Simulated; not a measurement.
This concerns the formation energy of V_Mg in Mg (hcp, P6₃/mmc). Reaction: 35 Mg (hcp) → cell A.

Cell A: a supercell of 36 sites of Mg (hcp, P6₃/mmc) with one empty Mg site amid 12 Mg; spin state with PBE: run without spin, k-point mesh 5×5×4.
```yaml
crystal:
  lattice:
    - [9.58558, 0.00000, 0.00000]
    - [-4.79279, 8.30136, 0.00000]
    - [0.00000, 0.00000, 10.39329]
  atoms:
    - { symbol: Mg, position: [0.11002, 0.22004, 0.24845] }
    - { symbol: Mg, position: [0.00000, 0.00000, 0.50000] }
    - { symbol: Mg, position: [0.11002, 0.22004, 0.75155] }
    - { symbol: Mg, position: [0.99980, 0.33122, 0.00000] }
    - { symbol: Mg, position: [0.11059, 0.55530, 0.25037] }
    - { symbol: Mg, position: [0.00037, 0.33369, 0.50000] }
    - { symbol: Mg, position: [0.11059, 0.55530, 0.74963] }
    - { symbol: Mg, position: [0.99980, 0.66858, 0.00000] }
    - { symbol: Mg, position: [0.11002, 0.88998, 0.24845] }
    - { symbol: Mg, position: [0.00037, 0.66669, 0.50000] }
    - { symbol: Mg, position: [0.11002, 0.88998, 0.75155] }
    - { symbol: Mg, position: [0.33142, 0.00020, 0.00000] }
    - { symbol: Mg, position: [0.44331, 0.22166, 0.25022] }
    - { symbol: Mg, position: [0.33331, 0.99963, 0.50000] }
    - { symbol: Mg, position: [0.44331, 0.22166, 0.74978] }
    - { symbol: Mg, position: [0.33142, 0.33122, 0.00000] }
    - { symbol: Mg, position: [0.44470, 0.55530, 0.25037] }
    - { symbol: Mg, position: [0.33331, 0.33369, 0.50000] }
    - { symbol: Mg, position: [0.44470, 0.55530, 0.74963] }
    - { symbol: Mg, position: [0.33333, 0.66667, 0.00000] }
    - { symbol: Mg, position: [0.44470, 0.88941, 0.25037] }
    - { symbol: Mg, position: [0.33333, 0.66667, 0.50000] }
    - { symbol: Mg, position: [0.44470, 0.88941, 0.74963] }
    - { symbol: Mg, position: [0.66878, 0.00020, 0.00000] }
    - { symbol: Mg, position: [0.77834, 0.22166, 0.25022] }
    - { symbol: Mg, position: [0.66631, 0.99963, 0.50000] }
    - { symbol: Mg, position: [0.77834, 0.22166, 0.74978] }
    - { symbol: Mg, position: [0.66667, 0.33333, 0.00000] }
    - { symbol: Mg, position: [0.77834, 0.55669, 0.25022] }
    - { symbol: Mg, position: [0.66667, 0.33333, 0.50000] }
    - { symbol: Mg, position: [0.77834, 0.55669, 0.74978] }
    - { symbol: Mg, position: [0.66878, 0.66858, 0.00000] }
    - { symbol: Mg, position: [0.77996, 0.88998, 0.24845] }
    - { symbol: Mg, position: [0.66631, 0.66669, 0.50000] }
    - { symbol: Mg, position: [0.77996, 0.88998, 0.75155] }
```

Reference: Mg (hcp, P6₃/mmc), 36 atoms in the cell, the relaxed perfect crystal repeated, atoms not moved again, k-point mesh 5×5×4 on the run's own vectors.

Computed with an electronic-structure code (plane waves, PAW), the program's default PAW set, cutoff 420 eV. The structures are at rest with PBE, within the held lattices; other levels are single points on them. Neutral cells; Fermi-Dirac smearing of at most 0.10 eV in the solids, energies taken to zero width. The lattices are those relaxed with PBE, so at other levels the solids can be strained, which adds to the spread. Larger cells are relaxed from a start prepared with the learned potential CHGNet, on a coarser mesh till forces fall under 0.03 eV/Å, which some starts already meet. A dispersion term (D3(BJ), or D4 for r2SCAN) was computed beside these levels and is taken off wherever the name lacks it. Space groups of crystals are read within 0.01 Å. No zero-point or thermal terms. No structure search was made; lower ones may exist. No correction for cell size. Mesh and cell size may move defect energies by 0.1 eV or more. Cell A has symmetry P-6m2 within 0.02 Å and got no random move, so less symmetric positions, which may lie lower, weren't tried.

Give the value at the level PBE.

0.79 eV, for 35 Mg (hcp) → cell A.

What do the other levels give, and how wide is the spread?


```tsv
Method	value (eV)	less PBE
PBE+D3(BJ)	1.07	0.28
```

The levels shown span 0.28 eV, from PBE (0.79) to PBE+D3(BJ) (1.07).

The program is an electronic-structure code.
